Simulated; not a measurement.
Electronic density of states of amorphous B60O90, density 1.77 g/cm³, on a 2×2×2 Γ-centred mesh with a Gaussian width of 0.1 eV; energies count from the Fermi level, whose place inside the gap is arbitrary. Cell and mesh are small, so fine structure isn't converged. These are PBE, scalar-relativistic without spin-orbit coupling (plane waves to 420 eV, PAW) values and carry that method's errors. Sampling: a 2×2×2 Γ-centred mesh; Fermi-Dirac width 0.02 eV; no spin polarisation. At PBE the levels at the filled edge of the gap are localised (band-tail or defect states), and the nearest spread-out levels lie 6.2 eV apart at the zone centre.

Preparation: random packing, a CHGNet melt and quench, and a DFT relaxation. O atoms were pushed apart under 1.9 Å during the dynamics, to hinder bonds among them. The hot cell started wider than the set density and was brought back towards it in steps. It is the lowest in DFT energy of 4 quenches. It is a model cell: composition and starting density were chosen by hand, and all elements were melted together. No dispersion term was used. Its density started from a set value of 1.77 and ended at 1.77 g/cm³. The simulated quench (nominally 170 K/ps over its main leg) is rapid and tends to freeze in more defects than a deposited or slowly cooled glass has. Values belong to this one cell and scatter from quench to quench. The volume was held where the preparation left it and the shape relaxed, at a PBE pressure of 1.0 GPa. Stress components on the final sampling reach 1.1 GPa.

| E - EF (eV) | states/(eV atom) |
|---|---|
| -12.00 | 0.16 |
| -11.90 | 0.23 |
| -11.80 | 0.26 |
| -11.70 | 0.26 |
| -11.60 | 0.31 |
| -11.50 | 0.31 |
| -11.40 | 0.27 |
| -11.30 | 0.26 |
| -11.20 | 0.29 |
| -11.10 | 0.33 |
| -11.00 | 0.29 |
| -10.90 | 0.24 |
| -10.80 | 0.22 |
| -10.70 | 0.21 |
| -10.60 | 0.23 |
| -10.50 | 0.24 |
| -10.40 | 0.28 |
| -10.30 | 0.30 |
| -10.20 | 0.31 |
| -10.10 | 0.31 |
| -10.00 | 0.29 |
| -9.90 | 0.29 |
| -9.80 | 0.33 |
| -9.70 | 0.36 |
| -9.60 | 0.38 |
| -9.50 | 0.38 |
| -9.40 | 0.37 |
| -9.30 | 0.42 |
| -9.20 | 0.45 |
| -9.10 | 0.38 |
| -9.00 | 0.28 |
| -8.90 | 0.32 |
| -8.80 | 0.38 |
| -8.70 | 0.36 |
| -8.60 | 0.27 |
| -8.50 | 0.27 |
| -8.40 | 0.20 |
| -8.30 | 0.21 |
| -8.20 | 0.26 |
| -8.10 | 0.17 |
| -8.00 | 0.12 |
| -7.90 | 0.10 |
| -7.80 | 0.05 |
| -7.70 | 0.06 |
| -7.60 | 0.13 |
| -7.50 | 0.24 |
| -7.40 | 0.27 |
| -7.30 | 0.23 |
| -7.20 | 0.28 |
| -7.10 | 0.37 |
| -7.00 | 0.37 |
| -6.90 | 0.37 |
| -6.80 | 0.37 |
| -6.70 | 0.37 |
| -6.60 | 0.37 |
| -6.50 | 0.37 |
| -6.40 | 0.38 |
| -6.30 | 0.40 |
| -6.20 | 0.40 |
| -6.10 | 0.38 |
| -6.00 | 0.38 |
| -5.90 | 0.40 |
| -5.80 | 0.36 |
| -5.70 | 0.38 |
| -5.60 | 0.38 |
| -5.50 | 0.41 |
| -5.40 | 0.50 |
| -5.30 | 0.48 |
| -5.20 | 0.41 |
| -5.10 | 0.45 |
| -5.00 | 0.52 |
| -4.90 | 0.56 |
| -4.80 | 0.60 |
| -4.70 | 0.63 |
| -4.60 | 0.62 |
| -4.50 | 0.63 |
| -4.40 | 0.68 |
| -4.30 | 0.76 |
| -4.20 | 0.81 |
| -4.10 | 0.92 |
| -4.00 | 1.00 |
| -3.90 | 0.94 |
| -3.80 | 0.91 |
| -3.70 | 0.89 |
| -3.60 | 0.89 |
| -3.50 | 0.86 |
| -3.40 | 0.71 |
| -3.30 | 0.59 |
| -3.20 | 0.40 |
| -3.10 | 0.28 |
| -3.00 | 0.20 |
| -2.90 | 0.09 |
| -2.80 | 0.02 |
| -2.70 | 0.00 |
| -2.60 | 0.00 |
| -2.50 | 0.00 |
| -2.40 | 0.00 |
| -2.30 | 0.00 |
| -2.20 | 0.00 |
| -2.10 | 0.00 |
| -2.00 | 0.00 |
| -1.90 | 0.00 |
| -1.80 | 0.00 |
| -1.70 | 0.00 |
| -1.60 | 0.00 |
| -1.50 | 0.00 |
| -1.40 | 0.00 |
| -1.30 | 0.00 |
| -1.20 | 0.00 |
| -1.10 | 0.00 |
| -1.00 | 0.00 |
| -0.90 | 0.00 |
| -0.80 | 0.00 |
| -0.70 | 0.00 |
| -0.60 | 0.00 |
| -0.50 | 0.00 |
| -0.40 | 0.00 |
| -0.30 | 0.00 |
| -0.20 | 0.00 |
| -0.10 | 0.00 |
| 0.00 | 0.00 |
| 0.10 | 0.00 |
| 0.20 | 0.00 |
| 0.30 | 0.00 |
| 0.40 | 0.00 |
| 0.50 | 0.00 |
| 0.60 | 0.00 |
| 0.70 | 0.00 |
| 0.80 | 0.00 |
| 0.90 | 0.00 |
| 1.00 | 0.00 |
| 1.10 | 0.00 |
| 1.20 | 0.00 |
| 1.30 | 0.00 |
| 1.40 | 0.00 |
| 1.50 | 0.00 |
| 1.60 | 0.00 |
| 1.70 | 0.00 |
| 1.80 | 0.00 |
| 1.90 | 0.00 |
| 2.00 | 0.00 |
| 2.10 | 0.00 |
| 2.20 | 0.00 |
| 2.30 | 0.00 |
| 2.40 | 0.00 |
| 2.50 | 0.00 |
| 2.60 | 0.00 |
| 2.70 | 0.00 |
| 2.80 | 0.00 |
| 2.90 | 0.01 |
| 3.00 | 0.03 |
| 3.10 | 0.10 |
| 3.20 | 0.20 |
| 3.30 | 0.25 |
| 3.40 | 0.28 |
| 3.50 | 0.34 |
| 3.60 | 0.35 |
| 3.70 | 0.33 |
| 3.80 | 0.34 |
| 3.90 | 0.28 |
| 4.00 | 0.26 |
| 4.10 | 0.27 |
| 4.20 | 0.29 |
| 4.30 | 0.34 |
| 4.40 | 0.39 |
| 4.50 | 0.40 |
| 4.60 | 0.43 |
| 4.70 | 0.41 |
| 4.80 | 0.35 |
| 4.90 | 0.30 |
| 5.00 | 0.30 |
| 5.10 | 0.33 |

The level gap on this mesh is 5.81 eV; the broadening fills part of it in the curve.
